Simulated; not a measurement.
A 16-atom cell of (Ga,B)As started in the zinc blende structure, site fractions Ga 0.750, B 0.250, short-range order -0.11 among the nearest mixed sites (0 is random, a negative value favours unlike neighbours), space group Amm2 at the end, an ordered arrangement that its symmetry holds. The mixed sublattice has 8 sites.

The mixing enthalpy is taken against the end members in the zinc blende type, relaxed in the same cell and mesh.

The numbers are results of PBE (plane waves to 420 eV, PAW), not measurements. No spin–orbit coupling; PBE gaps are too small against experiment. Its k-point mesh 4×4×4, Fermi–Dirac width 0.01 eV.

```csv
cell,energy at zero smearing (eV)
GaAs,-69118.845
AsB,-40096.822
Ga3As4B,-61861.059
```

**Question.** Work out the mixing enthalpy per mixed site and the interaction parameter Ω of a regular solution.

**Answer.** With x = 2/8 of the second end member, ΔH = [-61861.059 − 6/8 × (-69118.845) − 2/8 × (-40096.822)] / 8 = 285.0 meV against the separate end members. Ω = ΔH / x(1 − x) = 1520 meV.
